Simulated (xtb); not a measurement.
xtb 6.7.1, GFN2-xTB: Ta(NtBu)(OH)2(OiPr) (CC(C)[O][Ta]([OH])([OH])=[N]C(C)(C)C), 30 atoms. The geometry is a generated start, not checked to be a minimum at this level.

```
Item                       Value
-----------------  -------------
run flags                 --grad
method                  GFN2-xTB
--acc                1 (default)
--etemp (K)        300 (default)
basis functions               72
valence electrons             74
```

```xyz
30

Ta    -0.8231    -0.0356     1.6328
N      0.5574     0.8000     0.8502
C      1.5217     1.4273     0.0235
C      0.8329     2.5090    -0.8316
C      2.6064     2.0840     0.8992
C      2.1783     0.3858    -0.9025
H      1.5461     2.9816    -1.5020
H      0.0358     2.0537    -1.4131
H      0.3976     3.2627    -0.1813
H      3.3451     2.5863     0.2796
H      2.1470     2.8070     1.5669
H      3.0988     1.3243     1.4991
H      2.9350     0.8521    -1.5283
H      2.6396    -0.3929    -0.3012
H      1.4193    -0.0663    -1.5334
O      0.0353    -1.1699     2.9544
H      0.9446    -1.2582     3.2420
O     -1.8536     1.3698     2.4446
H     -1.7330     2.3144     2.5547
O     -1.9061    -1.0380     0.5278
C     -2.3079    -1.7244    -0.6077
C     -2.4260    -3.2224    -0.2979
C     -1.3163    -1.4849    -1.7522
H     -3.3011    -1.3433    -0.9089
H     -1.4527    -3.6108    -0.0052
H     -2.7794    -3.7613    -1.1716
H     -3.1234    -3.3801     0.5203
H     -1.2303    -0.4151    -1.9392
H     -0.3379    -1.8680    -1.4613
H     -1.6503    -1.9869    -2.6577
```

Charge 0 and multiplicity 1 are set for this test and not shown to be the ground state.

One run each on 1 thread. Values of broydamp tried: 0.02, 0.05, 0.1, 0.2, 0.4 (default), 0.6, 0.8, 1.

How does the count of SCC iterations change with broydamp, and where is it least?

Fewest SCC iterations: 0.4 (default) with 13. The count rises to 21 at 0.02. All converge to one solution.

| broydamp | SCC iterations | end |
|---|---|---|
| 0.02 | 21 | same solution |
| 0.05 | 21 | same solution |
| 0.1 | 17 | same solution |
| 0.2 | 16 | same solution |
| 0.4 (default) | 13 | same solution |
| 0.6 | 15 | same solution |
| 0.8 | 15 | same solution |
| 1 | 16 | same solution |
